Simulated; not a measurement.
What 4 layers does to RbBr

Start from RbBr in the rock salt structure (space group Fm-3m, No. 225; a = 7.0177 Å). Axes: x, y, z lie along the cube axes.

It is then changed as follows: a free-standing slab of 4 layers (8 atoms, 2 a layer) is cut normal to the z axis, with 15 Å of vacuum and the in-plane cell held at bulk.

Level of theory: PBE, no spin-orbit coupling. Γ-centred 7×7×1 mesh, Fermi–Dirac width 0.05 eV, for the changed cell.

The layer's space group (with vacuum) comes out as P4/nmm (No. 129) and the shortest interatomic distance shrinks by 0.046 Å to 3.463 Å. The band gap drops by 0.01 eV, from 4.19 eV to 4.18 eV and the gap character amounts to direct at Γ. The valence-band top at Γ (three highest levels, from the VBM) changes from 0.00, 0.00, 0.00 eV to 0.00, 0.00, -0.01 eV and the excess energy per area of both faces (slab less bulk energy over the cell's area: twice a surface energy) amounts to 0.18 J/m². The change of the spacing d12 from its bulk value of 3.509 Å comes out as -0.8 %.

Final structure:

```
CELL_PARAMETERS angstrom
      4.96229     0.00000     0.00000
      0.00000     4.96229     0.00000
      0.00000     0.00000    25.52661
ATOMIC_POSITIONS crystal
  Rb 0.25000 0.75000 0.29575
  Br 0.75000 0.25000 0.29371
  Rb 0.75000 0.25000 0.43084
  Br 0.25000 0.75000 0.43142
  Rb 0.25000 0.75000 0.56916
  Br 0.75000 0.25000 0.56858
  Rb 0.75000 0.25000 0.70425
  Br 0.25000 0.75000 0.70629
```

Cost of the whole job for the changed cell (relaxation, final SCF and bands): roughly 120 core-seconds.

The excess energy carries the mismatch between the slab's and the bulk's meshes. Whether these cells are dynamically stable was not tested. Labels are those of the standard path for the cell's own space group.
